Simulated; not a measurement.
**A computed series for BaAg2GeS4: response to strain**

Base system: BaAg$_{2}$GeS$_{4}$ (space group I-42m, No. 121; a = 6.7264 Å, c = 8.0504 Å). Axes: x, y, z lie along a, b, c of the conventional cell.

Strains are applied to the cell and any free atomic positions relax.

Level of theory: PBEsol (PAW, no SOC).

Notes on the quantities. energy relative to the base: free energy F.

```csv
case,band gap,energy relative to the base,electron mass
base,0.48 eV,0 meV/atom,"0.26 mₑ along c, 0.18 mₑ across (at Γ)"
uniaxial strain ε_zz = −3.00 %,0.41 eV,+3.5 meV/atom,"0.28 mₑ along z, 0.18 mₑ across (at Γ)"
uniaxial strain ε_zz = −2.25 %,0.43 eV,+1.9 meV/atom,"0.28 mₑ along z, 0.18 mₑ across (at Γ)"
uniaxial strain ε_zz = −1.50 %,0.45 eV,+0.8 meV/atom,"0.27 mₑ along z, 0.18 mₑ across (at Γ)"
uniaxial strain ε_zz = −0.75 %,0.46 eV,+0.2 meV/atom,"0.27 mₑ along z, 0.18 mₑ across (at Γ)"
```

Effective masses come from finite differences of ±0.01 Å⁻¹. No phonon test of stability was made.
